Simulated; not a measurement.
Consider the energy of the reaction as written. Reaction: 5/13 cell B → cell A. A negative value means that the right-hand side lies lower.

Cell A: a slab of composition Na20Cl20 built on NaCl (rock salt, Fm-3m) (100), with 20 atoms on that crystal's sites, 40 atoms, square cell of 9.01 Å (81.1 Å²), symmetry P42₁2 within 0.02 Å, 9.7 Å thick under 15 Å of vacuum, in-plane vectors held at the crystal's; planes from bottom to top: Na5Cl5 × 4, in two parts with no bond between them, 3.6 Å apart at the widest and twisted against each other about the surface normal (a twist boundary); spin state with PBE: run without spin, k-point mesh 3×3×1.
```xyz
40
Lattice="9.0058 0.0000 0.0000 0.0000 9.0058 0.0000 0.0000 0.0000 24.7256" Properties=species:S:1:pos:R:3 pbc="T T T"
Na     0.0000     0.0000     7.7088
Cl     2.6949     0.8916     7.5309
Cl     0.0000     0.0000    10.5749
Na     2.7005     0.8957    10.3210
Na     1.8159     3.6141     7.6919
Cl     4.5029     4.5029     7.5768
Cl     1.8041     3.6122    10.4797
Na     4.5029     4.5029    10.4700
Na     3.6141     7.1898     7.6919
Cl     6.3109     8.1142     7.5309
Cl     3.6122     7.2016    10.4797
Na     6.3053     8.1101    10.3210
Na     5.3916     1.8159     7.6919
Cl     8.1142     2.6949     7.5309
Cl     5.3936     1.8041    10.4797
Na     8.1101     2.7005    10.3210
Na     7.1898     5.3916     7.6919
Cl     0.8916     6.3109     7.5309
Cl     7.2016     5.3936    10.4797
Na     0.8957     6.3053    10.3210
Na     1.8024     5.3985    14.4046
Cl     4.5029     4.5029    14.1506
Cl     1.8080     5.3945    17.1947
Na     4.5029     4.5029    17.0168
Na     5.3985     7.2033    14.4046
Cl     8.1150     6.3070    14.2458
Cl     5.3945     7.1978    17.1947
Na     8.1170     6.3188    17.0337
Na     0.0000     0.0000    14.2555
Cl     2.6988     8.1150    14.2458
Cl     0.0000     0.0000    17.1488
Na     2.6869     8.1170    17.0337
Na     3.6072     1.8024    14.4046
Cl     6.3070     0.8907    14.2458
Cl     3.6113     1.8080    17.1947
Na     6.3188     0.8887    17.0337
Na     7.2033     3.6072    14.4046
Cl     0.8907     2.6988    14.2458
Cl     7.1978     3.6113    17.1947
Na     0.8887     2.6869    17.0337
```

Cell B: a slab of composition Na52Cl52 built on NaCl (rock salt, Fm-3m) (100), with 52 atoms on that crystal's sites, 104 atoms, square cell of 14.52 Å (210.9 Å²), symmetry P42₁2 within 0.02 Å, 9.5 Å thick under 15 Å of vacuum, in-plane vectors held at the crystal's; planes from bottom to top: Na13Cl13 × 4, in two parts with no bond between them, 3.1 Å apart at the widest and twisted against each other about the surface normal, by another angle than in cell A; spin state with PBE: run without spin, k-point mesh 2×2×1.
```yaml
crystal:
  lattice:
    - [14.52137, 0.00000, 0.00000]
    - [0.00000, 14.52137, 0.00000]
    - [0.00000, 0.00000, 24.72558]
  atoms:
    - { symbol: Na, position: [0.07633, 0.61661, 0.31380] }
    - { symbol: Cl, position: [0.27051, 0.65435, 0.30947] }
    - { symbol: Cl, position: [0.07354, 0.61631, 0.42509] }
    - { symbol: Na, position: [0.26942, 0.65647, 0.42245] }
    - { symbol: Na, position: [0.22959, 0.84553, 0.31576] }
    - { symbol: Cl, position: [0.42347, 0.88290, 0.30712] }
    - { symbol: Cl, position: [0.23015, 0.84255, 0.42838] }
    - { symbol: Na, position: [0.42555, 0.88383, 0.41898] }
    - { symbol: Na, position: [0.00000, 0.00000, 0.31929] }
    - { symbol: Cl, position: [0.19070, 0.03683, 0.31154] }
    - { symbol: Cl, position: [0.00000, 0.00000, 0.43718] }
    - { symbol: Na, position: [0.19415, 0.03329, 0.42642] }
    - { symbol: Na, position: [0.15447, 0.22959, 0.31576] }
    - { symbol: Cl, position: [0.34565, 0.27051, 0.30947] }
    - { symbol: Cl, position: [0.15745, 0.23015, 0.42838] }
    - { symbol: Na, position: [0.34353, 0.26942, 0.42245] }
    - { symbol: Na, position: [0.30921, 0.46323, 0.31739] }
    - { symbol: Cl, position: [0.50000, 0.50000, 0.31585] }
    - { symbol: Cl, position: [0.30542, 0.46768, 0.43166] }
    - { symbol: Na, position: [0.50000, 0.50000, 0.43487] }
    - { symbol: Na, position: [0.46323, 0.69079, 0.31739] }
    - { symbol: Cl, position: [0.65435, 0.72949, 0.30947] }
    - { symbol: Cl, position: [0.46768, 0.69458, 0.43166] }
    - { symbol: Na, position: [0.65647, 0.73058, 0.42245] }
    - { symbol: Na, position: [0.61661, 0.92367, 0.31380] }
    - { symbol: Cl, position: [0.80930, 0.96317, 0.31154] }
    - { symbol: Cl, position: [0.61631, 0.92646, 0.42509] }
    - { symbol: Na, position: [0.80585, 0.96671, 0.42642] }
    - { symbol: Na, position: [0.38339, 0.07633, 0.31380] }
    - { symbol: Cl, position: [0.57653, 0.11710, 0.30712] }
    - { symbol: Cl, position: [0.38369, 0.07354, 0.42509] }
    - { symbol: Na, position: [0.57445, 0.11617, 0.41898] }
    - { symbol: Na, position: [0.53677, 0.30921, 0.31739] }
    - { symbol: Cl, position: [0.72949, 0.34565, 0.30947] }
    - { symbol: Cl, position: [0.53232, 0.30542, 0.43166] }
    - { symbol: Na, position: [0.73058, 0.34353, 0.42245] }
    - { symbol: Na, position: [0.69079, 0.53677, 0.31739] }
    - { symbol: Cl, position: [0.88290, 0.57653, 0.30712] }
    - { symbol: Cl, position: [0.69458, 0.53232, 0.43166] }
    - { symbol: Na, position: [0.88383, 0.57445, 0.41898] }
    - { symbol: Na, position: [0.84553, 0.77041, 0.31576] }
    - { symbol: Cl, position: [0.03683, 0.80930, 0.31154] }
    - { symbol: Cl, position: [0.84255, 0.76985, 0.42838] }
    - { symbol: Na, position: [0.03329, 0.80585, 0.42642] }
    - { symbol: Na, position: [0.77041, 0.15447, 0.31576] }
    - { symbol: Cl, position: [0.96317, 0.19070, 0.31154] }
    - { symbol: Cl, position: [0.76985, 0.15745, 0.42838] }
    - { symbol: Na, position: [0.96671, 0.19415, 0.42642] }
    - { symbol: Na, position: [0.92367, 0.38339, 0.31380] }
    - { symbol: Cl, position: [0.11710, 0.42347, 0.30712] }
    - { symbol: Cl, position: [0.92646, 0.38369, 0.42509] }
    - { symbol: Na, position: [0.11617, 0.42555, 0.41898] }
    - { symbol: Na, position: [0.15647, 0.76942, 0.57755] }
    - { symbol: Cl, position: [0.34255, 0.73015, 0.57162] }
    - { symbol: Cl, position: [0.15435, 0.77051, 0.69053] }
    - { symbol: Na, position: [0.34553, 0.72959, 0.68424] }
    - { symbol: Na, position: [0.38383, 0.92555, 0.58102] }
    - { symbol: Cl, position: [0.57354, 0.88369, 0.57491] }
    - { symbol: Cl, position: [0.38290, 0.92347, 0.69288] }
    - { symbol: Na, position: [0.57633, 0.88339, 0.68620] }
    - { symbol: Na, position: [0.07445, 0.38383, 0.58102] }
    - { symbol: Cl, position: [0.26985, 0.34255, 0.57162] }
    - { symbol: Cl, position: [0.07653, 0.38290, 0.69288] }
    - { symbol: Na, position: [0.27041, 0.34553, 0.68424] }
    - { symbol: Na, position: [0.30585, 0.53329, 0.57358] }
    - { symbol: Cl, position: [0.50000, 0.50000, 0.56282] }
    - { symbol: Cl, position: [0.30930, 0.53683, 0.68846] }
    - { symbol: Na, position: [0.50000, 0.50000, 0.68071] }
    - { symbol: Na, position: [0.53329, 0.69415, 0.57358] }
    - { symbol: Cl, position: [0.73015, 0.65745, 0.57162] }
    - { symbol: Cl, position: [0.53683, 0.69070, 0.68846] }
    - { symbol: Na, position: [0.72959, 0.65447, 0.68424] }
    - { symbol: Na, position: [0.76942, 0.84353, 0.57755] }
    - { symbol: Cl, position: [0.96768, 0.80542, 0.56834] }
    - { symbol: Cl, position: [0.77051, 0.84565, 0.69053] }
    - { symbol: Na, position: [0.96323, 0.80921, 0.68261] }
    - { symbol: Na, position: [0.00000, 0.00000, 0.56513] }
    - { symbol: Cl, position: [0.19458, 0.96768, 0.56834] }
    - { symbol: Cl, position: [0.00000, 0.00000, 0.68415] }
    - { symbol: Na, position: [0.19079, 0.96323, 0.68261] }
    - { symbol: Na, position: [0.23058, 0.15647, 0.57755] }
    - { symbol: Cl, position: [0.42646, 0.11631, 0.57491] }
    - { symbol: Cl, position: [0.22949, 0.15435, 0.69053] }
    - { symbol: Na, position: [0.42367, 0.11661, 0.68620] }
    - { symbol: Na, position: [0.46671, 0.30585, 0.57358] }
    - { symbol: Cl, position: [0.65745, 0.26985, 0.57162] }
    - { symbol: Cl, position: [0.46317, 0.30930, 0.68846] }
    - { symbol: Na, position: [0.65447, 0.27041, 0.68424] }
    - { symbol: Na, position: [0.69415, 0.46671, 0.57358] }
    - { symbol: Cl, position: [0.88369, 0.42646, 0.57491] }
    - { symbol: Cl, position: [0.69070, 0.46317, 0.68846] }
    - { symbol: Na, position: [0.88339, 0.42367, 0.68620] }
    - { symbol: Na, position: [0.92555, 0.61617, 0.58102] }
    - { symbol: Cl, position: [0.11631, 0.57354, 0.57491] }
    - { symbol: Cl, position: [0.92347, 0.61710, 0.69288] }
    - { symbol: Na, position: [0.11661, 0.57633, 0.68620] }
    - { symbol: Na, position: [0.61617, 0.07445, 0.58102] }
    - { symbol: Cl, position: [0.80542, 0.03232, 0.56834] }
    - { symbol: Cl, position: [0.61710, 0.07653, 0.69288] }
    - { symbol: Na, position: [0.80921, 0.03677, 0.68261] }
    - { symbol: Na, position: [0.84353, 0.23058, 0.57755] }
    - { symbol: Cl, position: [0.03232, 0.19458, 0.56834] }
    - { symbol: Cl, position: [0.84565, 0.22949, 0.69053] }
    - { symbol: Na, position: [0.03677, 0.19079, 0.68261] }
```

Computed with an electronic-structure code (plane waves, PAW), the program's default PAW set, cutoff 420 eV, 500 eV for r2SCAN. The structures are at rest with PBE, within the held lattices; other levels are single points on them. HSE06 runs on coarser k-point meshes, mended by the PBE difference between the two meshes. Neutral cells; Fermi-Dirac smearing of at most 0.05 eV in the solids, energies taken to zero width. The lattices are those relaxed with PBE or held as stated, so at other levels the solids can be strained, which adds to the spread. Larger cells are relaxed from a start prepared with the learned potential CHGNet, on a coarser mesh till forces fall under 0.03 eV/Å, which some starts already meet. A dispersion term (D3(BJ), or D4 for r2SCAN) was computed beside these levels and is taken off wherever the name lacks it. No zero-point or thermal terms. Cells are local rest points, mostly with their start's symmetry. No correction for cell size. The cells' k-point meshes differ in density, so the last digit is unsettled. Cell A has symmetry P42₁2 within 0.02 Å and got no random move, so less symmetric positions, which may lie lower, weren't tried. Cell B has symmetry P42₁2 within 0.02 Å and got no random move, so less symmetric positions, which may lie lower, weren't tried.

Levels: PBE, PBE+D3(BJ), r2SCAN, r2SCAN+D4, HSE06, HSE06+D3(BJ).

Question: Is the change downhill or uphill at each level?

Answer: too close to call: PBE (0.03), r2SCAN (0.10), HSE06 (0.04); uphill: PBE+D3(BJ) (0.16), r2SCAN+D4 (0.12), HSE06+D3(BJ) (0.20) (values in eV; within 0.10 eV of zero counts as too close to call). The levels shown span 0.17 eV, from PBE (0.03) to HSE06+D3(BJ) (0.20).

The program is a first-principles code.
